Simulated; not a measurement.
We consider ZrCl2 (R3m, No. 160), described by HSE06 (plane waves, PAW).

Run with plane-wave cutoff 500 eV, 8×8×8 k mesh, gaussian smearing 0.02 eV, scalar-relativistic PAW data made under PBE.

Cell (relaxed at this level):

```yaml
crystal:
  lattice:
    - [1.69360, 0.97780, 7.44178]
    - [-1.69360, 0.97780, 7.44178]
    - [0.00000, -1.95561, 7.44178]
  atoms:
    - { symbol: Zr, position: [0.00008, 0.00008, 0.00008] }
    - { symbol: Cl, position: [0.40964, 0.40964, 0.40964] }
    - { symbol: Cl, position: [0.25718, 0.25718, 0.25718] }
```

**Question.** Give the computed band gap.

**Answer.** 
- band gap: 1.68 eV (on the SCF k mesh)

Note: the volume lies 16 % above that of the published cell; the cell has widely spaced layers and the level no dispersion term, so their spacing and the moduli can rest on weak binding.

Spin–orbit coupling is not included.

Computed values are for the static lattice.

The program is an electronic-structure code.
